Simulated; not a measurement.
Pressure series in IrO2

Consider IrO2 (space group Pa-3, No. 205; a = 4.8628 Å; a cell from a computed database, its experimental status unchecked).

Cell and atoms are relaxed at each pressure.

Method: PBEsol (PAW, no spin-orbit coupling).

Two rows of this table had their results exchanged by mistake.

```json
[
 {"pressure": "pressure −2 GPa", "volume per atom (Å³)": "9.64", "shortest distance (Å)": "1.994", "band gap": "zero"},
 {"pressure": "pressure −1 GPa", "volume per atom (Å³)": "9.61", "shortest distance (Å)": "1.992", "band gap": "zero"},
 {"pressure": "pressure 0.3 GPa", "volume per atom (Å³)": "9.57", "shortest distance (Å)": "1.989", "band gap": "zero"},
 {"pressure": "pressure 0.7 GPa", "volume per atom (Å³)": "9.56", "shortest distance (Å)": "1.988", "band gap": "zero"},
 {"pressure": "pressure 1.5 GPa", "volume per atom (Å³)": "9.54", "shortest distance (Å)": "1.987", "band gap": "zero"},
 {"pressure": "pressure 3 GPa", "volume per atom (Å³)": "9.31", "shortest distance (Å)": "1.972", "band gap": "zero"},
 {"pressure": "pressure 5 GPa", "volume per atom (Å³)": "9.44", "shortest distance (Å)": "1.980", "band gap": "zero"},
 {"pressure": "pressure 7.5 GPa", "volume per atom (Å³)": "9.38", "shortest distance (Å)": "1.976", "band gap": "zero"},
 {"pressure": "pressure 10 GPa", "volume per atom (Å³)": "9.50", "shortest distance (Å)": "1.984", "band gap": "zero"}
]
```

### Question
Which two?

### Answer
The rows for pressure 3 GPa and pressure 10 GPa: the volume has to fall steadily with pressure, so 9.50 Å³ belongs to pressure 3 GPa and 9.31 Å³ to pressure 10 GPa.

Load acts through the strain it causes; cell and atoms are relaxed under it. Stability against distortions was not tested. Competing high-pressure phases were not computed. No Hubbard U is applied, and correlation can decide whether such a compound is a metal. All final runs are without spin polarisation.
